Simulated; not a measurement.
**By hand: energy of the reaction between neutral defects in MgH2 (rutile, P4₂/mnm)**

Subject: the energy of the reaction between neutral defects in MgH2 (rutile, P4₂/mnm). Reaction: cell B + 2 Li (bcc) → cell A + 2 Mg (hcp). Negative: the products are lower in energy.

A: a supercell of 72 sites of MgH2 (rutile, P4₂/mnm) with two times Li on a Mg site (6 H at 1.93–1.99 Å); Li on a Mg site (6 H at 1.92–1.97 Å); the closest two of these centres are 5.5 Å apart, the farthest 6.4 Å; an odd number of electrons; spin state with PBE: net moment 1.2 μB a cell.

B: a supercell of 72 sites of MgH2 (rutile, P4₂/mnm) with Li on a Mg site (6 H at 1.92–2.00 Å); an odd number of electrons; spin state with PBE: no moments.

Setting: static, neutral cells (PAW) whose structures rest at the PBE level. The program runs with its PAW set soft_1. Larger cells are relaxed from a start prepared with the learned potential CHGNet, on a coarser mesh till forces fall under 0.03 eV/Å, which some starts already meet. A dispersion term (D3(BJ), or D4 for r2SCAN) was computed beside these levels and is taken off wherever the name lacks it. Spin states are those reached from the starting moments, not proven ground states.

Total energies of the cells in eV, at zero smearing width. They compare only within one column; the weights balance every element.

```csv
cell,atoms,weight,PBE
A: MgH2:3 Li_Mg,72,+1,-41781.80010
B: MgH2:Li_Mg,72,−1,-45224.68418
Mg (hcp),2,+1,-3847.60560
Li (bcc),1,−2,-204.68744
```

PBE: (-41781.80010) − (-45224.68418) + (-3847.60560) − 2 × (-204.68744) = 4.653 eV.

What follows from the PBE value: Per mole of the reaction as written, 4.653 eV × 96.485 = 448.9 kJ.
